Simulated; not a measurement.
Starting structure for a constructed model of the (111) surface of fcc Pd, a pseudomorphic layer of Nb in the host's stacking (bottom of the slab: a bare face, its two planes held).

```
CELL_PARAMETERS angstrom
      2.78861     0.00000     0.00000
     -1.39431     2.41501     0.00000
      0.00000     0.00000    30.50000
ATOMIC_POSITIONS crystal
  Pd 0.33333 0.66667 0.26898
  Pd 0.66667 0.33333 0.34364
  Pd 0.00000 0.00000 0.41829
  Pd 0.33333 0.66667 0.49294
  Pd 0.66667 0.33333 0.56759
  Pd 0.00000 0.00000 0.64225
  Nb 0.33333 0.66667 0.73102
```

Level of theory: PBE (plane waves to 420 eV, PAW).

Slab: 7 atoms, 14.1 Å thick at the start; k 15x15x1, smearing 0.1 eV, dipole-corrected; 2 atoms held, the rest relaxed; start symmetry kept, larger cells not searched; no spin, no spin-orbit, no U. Held atoms (counted from 1): 1, 2.

Question: Which atoms move most when this structure relaxes, how far, and what energy is gained?

Answer: the energy falls by 0.38 eV. In PBE it is, or lies within 0.01 eV a 1x1 cell of, the lowest of the 2 structures of its composition computed so far; larger cells were not tried. Moves over a fifth of the largest (Å, atoms counted from 1):

```tsv
atom	Δx	Δy	Δz
Nb7	0.00	0.00	-0.38
Pd6	0.00	0.00	0.08
```

Path of the relaxation:

```
step  E − E_final (eV)  largest force component (eV/Å)
----  ----------------  ------------------------------
1                0.383                           1.342
2                0.041                           0.585
3                0.012                           0.367
4                0.000                           0.056
5                0.000                           0.001
```
